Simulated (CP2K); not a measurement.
CP2K run on ScCuO2 (P1, 8 atoms in the cell): self-consistent single point.

Level of theory: CP2K with LDA (Pade form), GPW, DZVP-MOLOPT-SR-GTH basis, GTH-PADE potentials (GTH_POTENTIALS).

The change in words: atoms moved at random. Reference geometry:
```yaml
crystal:
  lattice:
    - [3.22138, 0.00000, 0.00000]
    - [-1.61069, 2.78980, 0.00000]
    - [0.00000, 0.00000, 11.38010]
  atoms:
    - { symbol: Sc, position: [0.00000, 0.00000, 0.00000] }
    - { symbol: Sc, position: [0.00000, 0.00000, 0.50000] }
    - { symbol: Cu, position: [0.66667, 0.33333, 0.75000] }
    - { symbol: Cu, position: [0.33333, 0.66667, 0.25000] }
    - { symbol: O, position: [0.33333, 0.66667, 0.41034] }
    - { symbol: O, position: [0.66667, 0.33333, 0.58966] }
    - { symbol: O, position: [0.66667, 0.33333, 0.91034] }
    - { symbol: O, position: [0.33333, 0.66667, 0.08966] }
```

Reference input (self-consistent single point, DFT LDA (Pade form), GPW, DZVP-MOLOPT-SR-GTH basis, GTH-PADE potentials (GTH_POTENTIALS)): CUTOFF = 600 Ry; REL_CUTOFF = 40 Ry; SMEAR/METHOD = FERMI_DIRAC; ELECTRONIC_TEMPERATURE = 580.23 K; KPOINTS/SCHEME = MONKHORST-PACK 11 11 3; XC_FUNCTIONAL = PADE; Sc/BASIS_SET = DZVP-MOLOPT-SR-GTH; Sc/POTENTIAL = GTH-PADE-q11; Cu/BASIS_SET = DZVP-MOLOPT-SR-GTH; Cu/POTENTIAL = GTH-PADE-q11; O/BASIS_SET = DZVP-MOLOPT-SR-GTH; O/POTENTIAL = GTH-PADE-q6. This run's input differs from it in these lines:

```diff
@@ -69,10 +69,10 @@
       SCALED
-      Sc       0.00000000     0.00000000     0.00000000
-      Sc       0.00000000     0.00000000     0.50000000
-      Cu       0.66666700     0.33333300     0.75000000
-      Cu       0.33333300     0.66666700     0.25000000
-      O        0.33333300     0.66666700     0.41034000
-      O        0.66666700     0.33333300     0.58966000
-      O        0.66666700     0.33333300     0.91034000
-      O        0.33333300     0.66666700     0.08966000
+      Sc       0.00617800    -0.00539000    -0.00182300
+      Sc       0.00215700    -0.00028400     0.50289500
+      Cu       0.66187100     0.35190800     0.74686400
+      Cu       0.34003900     0.66999900     0.24808800
+      O        0.33190400     0.66614600     0.40966300
+      O        0.65668100     0.31047700     0.58989800
+      O        0.67143900     0.32999800     0.91376300
+      O        0.32973200     0.67714700     0.09065300
     &END COORD
```

The program printed (abridged):

```
 SCF WAVEFUNCTION OPTIMIZATION

  Step     Update method      Time    Convergence         Total energy    Change
     1 NoMix/Diag. 0.40E+00      -     1.81042960      -254.2961092979 -2.54E+02
     2 Broy./Diag. 0.40E+00      -     1.14941478      -252.6515129424  1.64E+00
     3 Broy./Diag. 0.40E+00      -     0.13872067      -250.5232990550  2.13E+00
     4 Broy./Diag. 0.40E+00      -     0.15504659      -252.8831683512 -2.36E+00
     5 Broy./Diag. 0.40E+00      -     0.07524464      -254.5336737235 -1.65E+00
     6 Broy./Diag. 0.40E+00      -     0.02701122      -253.6957969603  8.38E-01
   [... 13 lines left out ...]
    20 Broy./Diag. 0.40E+00      -     0.00000115      -253.9650564255 -1.28E-05
    21 Broy./Diag. 0.40E+00      -     0.00000025      -253.9650537093  2.72E-06
    22 Broy./Diag. 0.40E+00      -     0.00000016      -253.9650495199  4.19E-06
    23 Broy./Diag. 0.40E+00      -     0.00000005      -253.9650491032  4.17E-07
  *** SCF run converged in    23 steps ***

  Overlap energy of the core charge distribution:               0.00000034809941
  Self energy of the core charge distribution:               -470.17004320317147
  Core Hamiltonian energy:                                    133.43302654233136
  Hartree energy:                                             123.93164304652878
  Exchange-correlation energy:                                -41.15967583696949
  Electronic entropic energy:                                  -0.00000000001393
  Fermi energy:                                                 0.24681231446603

  Total energy:                                              -253.96504910319533
  Total energy (extrapolated to T->0):                       -253.96504910318836

                     Mulliken Population Analysis

   [... lines left out ...]

 STRESS| Analytical stress tensor [bar]
 STRESS|                        x                   y                   z
 STRESS|      x       -5.57342136406E+04  -1.18031571540E+03   4.28991043472E+03
 STRESS|      y       -1.18031571540E+03  -6.34562510340E+04   4.64977774169E+03
 STRESS|      z        4.28991043472E+03   4.64977774169E+03  -7.18680327092E+04
 STRESS| 1/3 Trace                                            -6.36861657946E+04
```

The run converged in 23 iterations. Against the reference run the free energy rises by 15.5 meV/atom, the pressure goes from -6.78 to -6.37 GPa, the largest force goes from 0.253 to 1.378 eV/Å and the gap on the mesh goes from 2.337 to 2.050 eV.

The starting cell comes from a database of computed structures (which also holds hypothetical and non-ambient phases and stackings), without a prior relaxation at this level. For this run, on top of that: atoms moved at random. Values carry the incompleteness of an atom-centred basis. With a pressure of about -6 GPa the cell is away from its equilibrium volume at this level. Forces in this geometry exceed 1 eV/Å.

Cost on one core of a shared machine: roughly 3 min.
